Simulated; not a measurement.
MgSe under load (space group I4/mmm), PBEsol with spin-orbit coupling, rigid bands. Condition of this run: uniaxial stress zz = 1 GPa (compression positive) (the target of the relaxation). Band gap 1.60 eV, N_c = 5.73e18 cm⁻³ and N_v = 2.83e19 cm⁻³ at 300 K, conductivity masses along z (a = (0.00, 2.73, 2.70) Å; b = (2.73, 0.00, 2.70) Å; c = (2.73, 2.73, 0.00) Å) of 0.390 mₑ (electrons) and 1.00 mₑ (holes). Take k_BT = 0.02585 eV.

Problem. Find the intrinsic carrier density and the intrinsic Fermi level.

Solution. n_i = √(N_c N_v) exp(−E_g/2k_BT) = 1.27e19 × exp(−30.95) = 4.6e5 cm⁻³. The level lies (k_BT/2) ln(N_v/N_c) = 21 meV from mid-gap (positive towards the conduction band). Each 0.1 eV added to the gap lowers n_i by a factor of 6.9.

Problem. What thermal injection velocity √(2k_BT/πm) limits a ballistic channel along the direction named?

Solution. 8.62e6 cm/s for electrons and 5.38e6 cm/s for holes, a ratio of √(m_h/m_e) = 1.60, for dilute carriers.

Problem. What built-in voltage has an abrupt junction with N_A = 1e17 and N_D = 1e17 cm⁻³, all dopants ionised?

Solution. V_bi = E_g/e − (k_BT/e) ln(N_c N_v/(N_A N_D)) = 1.60 − 0.02585 × 9.69 = 1.35 V, for the computed gap.

Rigid bands with the computed gap; masses take one relaxation time for all states.
